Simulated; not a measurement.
**CuI, pressure series**

Take CuI in the wurtzite structure (space group P6_3mc, No. 186; a = 4.187 Å, c = 6.898 Å) as the base.

Cell and atoms are relaxed at each pressure.

Levels (PAW): PBEsol (420 eV, no spin-orbit coupling); HSE06 (420 eV, scalar-relativistic without spin-orbit coupling).

```tsv
pressure (GPa)	band gap, PBEsol (eV)	band gap, HSE06 (eV)
-2	1.09	2.70
-1	?	?
0	1.22	2.81
0.3	1.24	2.82
0.7	1.26	2.84
3	1.38	2.93
5	1.47	3.01
7.5	1.57	3.09
10	1.65	3.15
```

Question: Fit E_g = E₀ + αP + βP² to the rows shown and predict the withheld row.

Answer: Least squares on the printed values gives 

- PBEsol: E₀ = 1.22 eV, α = 59.0 meV/GPa, β = -1.6 meV/GPa² (largest residual 0.00 eV); this predicts 1.16 eV, and the run gives 1.16 eV, in agreement
- HSE06: E₀ = 2.80 eV, α = 47.8 meV/GPa, β = -1.3 meV/GPa² (largest residual 0.01 eV); this predicts 2.76 eV, and the run gives 2.76 eV, in agreement.

Single points use the geometry relaxed with PBEsol. Spin-orbit coupling, missing from the scalar runs, can matter with I. Load acts through the strain it causes; cell and atoms are relaxed under it. No phonon test of stability was made. Tetrahedral semiconductors of this kind turn to denser phases somewhere between about 1 and 50 GPa; those were not computed, so compressed cells here can lie past the real transition. All final runs are without spin polarisation. This is not the structure that CuI has at room temperature and ambient pressure.
